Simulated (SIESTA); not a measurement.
## A self-consistent single point of MgH2 (Cmm2, 6 atoms in the cell) with SIESTA

Method of the run: GGA PBE, numerical atomic orbitals DZP, PseudoDojo PBE standard norm-conserving potentials (rewritten from UPF to PSML) run with SIESTA.

The input file:

```
# files in the folder: Mg.psml H.psml (PseudoDojo PBE standard)
SystemName  MgH2
SystemLabel siesta

NumberOfAtoms                6
NumberOfSpecies              2
%block ChemicalSpeciesLabel
  1 12 Mg
  2 1 H
%endblock ChemicalSpeciesLabel
LatticeConstant              1.0 Ang
%block LatticeVectors
     4.533560000    0.000000000    0.000000000
     0.000000000    4.533560000    0.000000000
     0.000000000    0.000000000    3.029060000
%endblock LatticeVectors
AtomicCoordinatesFormat      Fractional
%block AtomicCoordinatesAndAtomicSpecies
     0.000000000    0.000000000    0.016507000  1
     0.500000000    0.500000000    0.500000000  1
     0.304000000    0.304000000    0.000000000  2
     0.804000000    0.196000000    0.500000000  2
     0.196000000    0.804000000    0.500000000  2
     0.696000000    0.696000000    0.000000000  2
%endblock AtomicCoordinatesAndAtomicSpecies

XC.functional                GGA
XC.authors                   PBE
PAO.BasisSize                DZP
PAO.EnergyShift              0.01 Ry
MeshCutoff                   350 Ry
%block kgrid.MonkhorstPack
    6   0   0  0.0
    0   6   0  0.0
    0   0   8  0.0
%endblock kgrid.MonkhorstPack
OccupationFunction           FD
ElectronicTemperature        0.01 eV

MaxSCFIterations             150
SCF.Mixer.Method             Pulay
SCF.Mixer.Weight             0.2
SCF.Mixer.History            8
SCF.DM.Tolerance             1.0E-04
Diag.ParallelOverK           true
WriteForces                  true
Charge.Mulliken              end
```

Log, with long lists cut:

```
reinit: Reading from file input.fdf

reinit: System Name: MgH2
reinit: System Label: siesta

coor:   Atomic-coordinates input format  =     Fractional

siesta: Atomic coordinates (Bohr) and species
siesta:      0.00000   0.00000   0.09449  1        1
siesta:      4.28359   4.28359   2.86205  1        2
siesta:      2.60442   2.60442   0.00000  2        3
siesta:      6.88802   1.67917   2.86205  2        4
siesta:      1.67917   6.88802   2.86205  2        5
siesta:      5.96276   5.96276   0.00000  2        6

siesta: System type = bulk

initatomlists: Number of atoms, orbitals, and projectors:      6    38    36

siesta: ******************** Simulation parameters ****************************
redata: Spin configuration                          = none
redata: Time-Reversal Symmetry                      = T
redata: Number of Atomic Species                    =        2
redata: Mesh Cutoff                                 =   350.0000 Ry
redata: Net charge of the system                    =     0.0000 |e|
redata: Min. number of SCF Iter                     =        0
redata: Max. number of SCF Iter                     =      150
redata: SCF convergence failure will abort job
redata: SCF mix quantity                            = Hamiltonian
redata: Mix DM or H after convergence               =   F
redata: Recompute H after scf cycle                 =   F
redata: Mix DM in first SCF step                    =   T
redata: No kicks to SCF
redata: DM Mixing Weight for Kicks                  =     0.5000
redata: Require Harris convergence for SCF          =   F
redata: Harris energy tolerance for SCF             =     0.000100 eV
redata: Require DM convergence for SCF              =   T
redata: DM tolerance for SCF                        =     0.000100
redata: Require EDM convergence for SCF             =   F
redata: EDM tolerance for SCF                       =     0.001000 eV
   [... lines left out ...]
diag: Parallel distribution                         =     1 x     1
diag: Used triangular part                          = Lower
diag: Absolute tolerance                            =  0.100E-15
diag: Orthogonalization factor                      =  0.100E-05
diag: Memory factor                                 =  1.0000

superc: Internal auxiliary supercell:     5 x     5 x     5  =     125
superc: Number of atoms, orbitals, and projectors:    750   4750   4500

                        Single-point calculation

superc: Internal auxiliary supercell:     5 x     5 x     5  =     125
superc: Number of atoms, orbitals, and projectors:    750   4750   4500

outcell: Unit cell vectors (Ang):
        4.533560    0.000000    0.000000
        0.000000    4.533560    0.000000
        0.000000    0.000000    3.029060

outcell: Cell vector modules (Ang)   :    4.533560    4.533560    3.029060
outcell: Cell angles (23,13,12) (deg):     90.0000     90.0000     90.0000
outcell: Cell volume (Ang**3)        :     62.2568
new_DM -- step:     1
Initializing Density Matrix...

Attempting to read DM from file... Failed...
DM filled with atomic data:

InitMesh: MESH = 54 x 54 x 36 = 104976
InitMesh: Mesh cutoff (required, used) =   350.000   390.383 Ry

stepf: Fermi-Dirac step function
        iscf     Eharris(eV)        E_KS(eV)     FreeEng(eV)     dDmax    Ef(eV) dHmax(eV)
   scf:    1    -3291.557414    -3294.125006    -3294.125006  1.706320 -7.134279  5.059582
   scf:    2    -3294.672628    -3294.404228    -3294.404228  0.029462 -2.877487  3.819252
   scf:    3    -3294.966073    -3294.727367    -3294.727367  0.108172 -4.036601  0.228588
   scf:    4    -3294.728658    -3294.728045    -3294.728045  0.003981 -4.172601  0.038076
   scf:    5    -3294.728203    -3294.728135    -3294.728135  0.001618 -4.174996  0.002523
   scf:    6    -3294.728137    -3294.728136    -3294.728136  0.000450 -4.174567  0.000320
   scf:    7    -3294.728136    -3294.728136    -3294.728136  0.000033 -4.174392  0.000137
SCF Convergence by DM+H criterion
max |DM_out - DM_in|         :     0.0000331892
max |H_out - H_in|      (eV) :     0.0001365076
SCF cycle converged after 7 iterations

Using DM_out to compute the final energy and forces

siesta: E_KS(eV) =            -3294.7281

siesta: E_KS - E_eggbox =     -3294.7281

siesta: Atomic forces (eV/Ang):
     1    0.000000   -0.000000   -0.198916
     2   -0.000000    0.000000    0.004530
     3    0.019568    0.019568    0.005200
     4    0.012871   -0.012871    0.108104
     5   -0.012871    0.012871    0.108104
     6   -0.019568   -0.019568    0.005200
   Tot    0.000000   -0.000000    0.032222
   Max    0.198916
   Res    0.060189    sqrt( Sum f_i^2 / 3N )
   Max    0.198916    constrained

Stress tensor Voigt[x,y,z,yz,xz,xy] (kbar):        6.60        6.60      -22.56        0.00       -0.00        0.36
(Free)E + p*V (eV/cell)    -3294.6069
Target enthalpy (eV/cell)    -3294.7281

siesta: Program's energy decomposition (eV):
siesta: Ebs     =      -962.926421
siesta: Eions   =      4069.496790
siesta: Ena     =       317.871705
siesta: Ekin    =      1899.694230
siesta: Enl     =      -987.628140
siesta: Eso     =         0.000000
siesta: Edftu   =         0.000000
siesta: DEna    =        11.896818
siesta: DUscf   =         2.575757
siesta: DUext   =         0.000000
siesta: Ex      =      -443.470123
siesta: Ec      =       -26.171593
siesta: Exc     =      -469.641716
siesta: Eharris =     -3294.728136
siesta: Etot    =     -3294.728136
siesta: FreeEng =     -3294.728136

siesta: Atomic forces (eV/Ang):
siesta:      1    0.000000   -0.000000   -0.198916
siesta:      2   -0.000000    0.000000    0.004530
siesta:      3    0.019568    0.019568    0.005200
siesta:      4    0.012871   -0.012871    0.108104
siesta:      5   -0.012871    0.012871    0.108104
siesta:      6   -0.019568   -0.019568    0.005200
siesta: ----------------------------------------
siesta:    Tot    0.000000   -0.000000    0.032222

siesta: Stress tensor (static) (eV/Ang**3):
siesta:     0.004119    0.000226   -0.000000
siesta:     0.000226    0.004119    0.000000
siesta:    -0.000000    0.000000   -0.014080

siesta: Cell volume =         62.256774 Ang**3

siesta: Pressure (static):
siesta:                Solid            Molecule  Units
siesta:           0.00002121          0.00000365  Ry/Bohr**3
siesta:           0.00194720          0.00033502  eV/Ang**3
siesta:           3.11975160          0.53676752  kBar

mulliken: Atomic and Orbital Populations:

Species: Mg
Atom  Qatom  Qorb
               2s      3s      3s      2py     2pz     2px     3py     3pz
               3px
   1  9.201   1.994   0.419   0.034   2.008   2.016   2.008   0.233   0.255
              0.233
   2  9.204   1.994   0.420   0.034   2.008   2.017   2.008   0.234   0.255
              0.234

Species: H
Atom  Qatom  Qorb
               1s      1s      2Ppy    2Ppz    2Ppx
   3  1.399   1.250   0.116   0.010   0.011   0.010
   4  1.399   1.249   0.118   0.010   0.011   0.010
   5  1.399   1.249   0.118   0.010   0.011   0.010
   6  1.399   1.250   0.116   0.010   0.011   0.010

mulliken: Qtot =       24.000

Mulliken Atomic Populations:
Atom #   charge [q] valence [e]  Species
     1     0.798602    9.201398  Mg
     2     0.796330    9.203670  Mg
     3    -0.398720    1.398720  H
     4    -0.398746    1.398746  H
     5    -0.398746    1.398746  H
     6    -0.398720    1.398720  H
 Total     0.000000
```

The run converged in 7 iterations.

The starting cell has typed, rounded lattice constants, without a prior relaxation at this level. Its lattice was rescaled by up to half a per cent. One atom was moved a little off its site on purpose. Values carry the incompleteness of an atom-centred basis.
